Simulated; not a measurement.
## Zinc-blende RbCl (model structure)

Computed with PBE (PAW).

Settings: plane-wave cutoff 500 eV, 8×8×8 k mesh, gaussian smearing 0.02 eV, scalar-relativistic PAW data made under PBE.

Cell (relaxed at this level):

```yaml
crystal:
  lattice:
    - [0.00000, 3.70905, 3.70905]
    - [3.70905, 0.00000, 3.70905]
    - [3.70905, 3.70905, 0.00000]
  atoms:
    - { symbol: Rb, position: [0.00000, 0.00000, 0.00000] }
    - { symbol: Cl, position: [0.25000, 0.25000, 0.25000] }
```

| Quantity | Value |
|---|---|
| band gap | 4.45 eV (on the SCF k mesh) |

Note: the relaxation could raise the start's symmetry but not lower it, so the cell can be a saddle point.

Spin–orbit coupling is not included.

The result took about 25 core-seconds (a rough figure).

A model structure was made by putting elements into a prototype or built by hand; it is no filed structure, need not be a known phase, and can be a saddle point held by its symmetry.
